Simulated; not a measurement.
```
CELL_PARAMETERS angstrom
      4.29921     0.00000     0.00000
      0.00000     6.08000     0.00000
      0.00000     0.00000    29.73978
ATOMIC_POSITIONS crystal
  Hg 0.00000 0.05132 0.01025
  S  0.50000 0.27296 0.99715
  Hg 0.50000 0.52206 0.06878
  S  0.00000 0.76420 0.07278
  Hg 0.00000 0.02608 0.14371
  S  0.50000 0.26798 0.14091
  Hg 0.50000 0.51834 0.21217
  S  0.00000 0.76319 0.21217
  Hg 0.00000 0.02608 0.28063
  S  0.50000 0.26798 0.28342
  Hg 0.50000 0.52206 0.35556
  S  0.00000 0.76420 0.35155
  Hg 0.00000 0.05132 0.41409
  S  0.50000 0.27296 0.42719
  Cu 0.50000 0.46764 0.49077
  I  0.00000 0.72427 0.49693
  Cu 0.00000 0.97758 0.56809
  I  0.50000 0.22879 0.56694
  Cu 0.50000 0.47659 0.63938
  I  0.00000 0.72697 0.64019
  Cu 0.00000 0.97775 0.71217
  I  0.50000 0.22782 0.71217
  Cu 0.50000 0.47659 0.78495
  I  0.00000 0.72697 0.78415
  Cu 0.00000 0.97758 0.85625
  I  0.50000 0.22879 0.85739
  Cu 0.50000 0.46764 0.93357
  I  0.00000 0.72427 0.92740
```

The numbers are results of PBE (plane waves to 420 eV, PAW), not measurements. Spin–orbit coupling is left out; with elements this heavy it can move edges by tenths of an eV. Its k-point mesh 7×5×1, Fermi–Dirac width 0.01 eV.

### Question
This cell holds two materials in layers. Name them, and give its gap.

### Answer
A (110) superlattice of 7 layers of HgS and 7 of CuI (both in the zinc blende type), in-plane lattice that of CuI; the cell holds Hg7S7Cu7I7 (HgS held in this type, which need not be the stable form).
```
Quantity                                                                               Result
----------------------------------------------------------------------  ---------------------
strain of bulk HgS held on this lattice, in plane and along the normal  +1.47 %, then -1.38 %
PBE gap of the superlattice over the mesh and listed points off it              under 0.05 eV
```
